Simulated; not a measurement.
HfN with two functionals, uniaxial stress, 3 GPa tension along x

Start from HfN in the rock salt structure (space group Fm-3m, No. 225; a = 4.548 Å; relaxed with 0.1 eV smearing). Axes: x, y, z lie along the cube axes.

(Cell as relaxed with PBE.)

Levels (PAW, earlier PAW set): PBE (420 eV, scalar-relativistic without spin-orbit coupling); r2SCAN (500 eV, scalar-relativistic without spin-orbit coupling).

Each level relaxes its own structure.

```json
[
 {"base": "volume per atom", "PBE": "11.76 Å³", "r2SCAN": "11.59 Å³"},
 {"base": "lattice parameter a", "PBE": "8.595 bohr", "r2SCAN": "8.553 bohr"},
 {"base": "band gap", "PBE": "zero", "r2SCAN": "zero"}
]
```

The change: uniaxial stress, 3 GPa tension along x, with the cell and atoms free to relax against it.

| quantity | PBE | r2SCAN |
|---|---|---|
| strain response (xx, yy, zz) | (+0.58, −0.09, −0.09) % | (+0.54, −0.09, −0.09) % |
| energy relative to the base (free energy F) | +0.6 meV/atom | +0.6 meV/atom |

The two agree on the energy relative to the base. Neither level is exact; r2SCAN is the comparison here, not a measurement.

Stability under load was not tested beyond the relaxation. The final runs are not spin-polarised. An odd electron count without spin: HfN.
